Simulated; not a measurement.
## A worked fit of the energy against the mesh, with one run withheld: BAs (R3m, 2 atoms in the cell)

```yaml
crystal:
  lattice:
    - [0.00000, 2.38283, 2.38283]
    - [2.38283, 0.00000, 2.38283]
    - [2.38283, 2.38283, 0.00000]
  atoms:
    - { symbol: B, position: [0.00606, 0.00606, 0.00606] }
    - { symbol: As, position: [0.25000, 0.25000, 0.25000] }
```

Computed with PBE, PAW files (plane waves).

Base settings: basis.ecutwfc = 420 eV; kpoints.mp_grid.grid = 9 9 9; hamiltonian.xc = pbe; hamiltonian.pseudopotentials = {kind: paw} (the program's default PAW files); scf.occupations.method = fermi_dirac; scf.occupations.width = 0.02 eV.

The last step of the ladder, which sets the zero, is kpoints.mp_grid.grid = 26 26 26.

The starting cell has typed, rounded lattice constants, without a prior relaxation at this level. Its lattice was rescaled by up to half a per cent. One atom was moved a little off its site on purpose. In the cell shown, with a pressure of about 4 GPa the cell is away from its equilibrium volume at this level.

The meshes are centred on Γ.

In a gapped crystal the sum over the mesh converges exponentially with the size of the supercell that the mesh stands for: ln(ΔF) = a + b·N.

| kpoints.mp_grid.grid | divisions along the first axis | F less the last step's (meV/atom) | ln of it |
|---|---|---|---|
| 4 4 4 | 4 | 90.10 | 4.501 |
| 5 5 5 | 5 | 28.36 | 3.345 |
| 6 6 6 | 6 | 9.62 | 2.264 |
| 7 7 7 | 7 | ? | ? |
| 8 8 8 | 8 | 1.31 | 0.270 |

Problem. Fit the line to the 4 rows given and predict the withheld one.

Solution. Means: x̄ = 5.7500, ȳ = 2.5950. Σ(x − x̄)(y − ȳ) = -9.212 and Σ(x − x̄)² = 8.750, so b = -1.053 and a = ȳ − b·x̄ = 8.6497; each further division cuts the miss by a factor of 2.9. The largest residual of the fitted rows is 0.068. At x = 7 the line gives 1.279, that is 3.59 meV/atom. The run gave 3.45 meV/atom, a miss of 0.14 meV/atom (4 %). The table is a window of a longer ladder. The rows were chosen because the form fits them, the withheld one included, so this shows the method and is no test of the form.

Left out of this page: 11 runs of the series outside the window shown, repeating another row's setting, or not comparable.

Keys are those of the program.
